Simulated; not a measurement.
System: Al4C3 (R-3m, No. 166). Method: r²SCAN (PAW).

Settings: plane-wave cutoff 500 eV, 14×14×14 k mesh, Fermi–Dirac smearing 0.05 eV, scalar-relativistic PAW data made under PBE.

Cell (relaxed at this level):

Al4C3 is taken in the trigonal space group R-3m, hexagonal axes (No. 166), Pearson symbol hR7. Lattice parameters: a = b = 3.3371 Å, c = 24.9479 Å, α = β = 90.00°, γ = 120.00°. Al1 on 6c has 3 C at 1.956 Å and 1 C at 2.161 Å and 3 Al at 2.653 Å. Al2 on 6c is surrounded by 1 C at 1.914 Å and 3 C at 2.168 Å (tetrahedral). C1 on 6c sees 4 Al at 1.914–1.956 Å and 1 Al at 2.161 Å (trigonal bipyramidal). C2 on 3a is coordinated by 6 Al at 2.168 Å (octahedral). (Neighbours: up to the widest gap in distance over summed covalent radii, below 1.35, at either atom; cation-cation and far metal-metal contacts left out.)
(The calculation used a cell of 7 atoms; values per cell refer to that cell.)

### Question
Give the computed band gap.

### Answer

band gap: 1.71 eV (on the SCF k mesh)

The computed numbers hold no vibrational or temperature effects.
